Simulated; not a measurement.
The reference is LaOF (space group R-3m, No. 166; a = 4.013 Å, c = 20.068 Å (hexagonal axes)). Axes: x lies along a and z along c of the hexagonal cell.

Perturbation: the symmetric strain tensor [-0.0024 0.0012 0.0002; 0.0012 0.0104 0.0038; 0.0002 0.0038 -0.0039]; the atoms relax in the strained cell.

Levels (PAW): PBEsol (420 eV, spin-orbit coupling left out); r2SCAN (500 eV, no spin-orbit coupling); HSE06 (420 eV, no spin-orbit coupling).

One geometry, relaxed with PBEsol, under each level:

```tsv
level	band gap	lowest conduction level above the VBM at special points	pressure
PBEsol	4.26 eV	Z 4.51 eV; X 4.53 eV; R 4.53 eV; T 4.57 eV	-4.9 kbar
r2SCAN	(withheld)	(withheld)	(withheld)
HSE06	5.89 eV	Z 6.40 eV; X 6.42 eV; R 6.43 eV; Γ 6.54 eV	–
```

Q: Give the withheld r2SCAN results.

A: 
- r2SCAN, band gap: 4.76 eV
- r2SCAN, lowest conduction level above the VBM at special points: Z 5.05 eV; X 5.07 eV; R 5.07 eV; T 5.09 eV
- r2SCAN, pressure: 29.0 kbar

Single points use the geometry relaxed with PBEsol. Their cutoffs differ, which shifts pressures a little. The hybrid gap comes from the SCF mesh plus the semilocal run's edge points and a few special points and is an upper bound. Stability against distortions was not tested. Labels are those of the standard path for the cell's own space group.
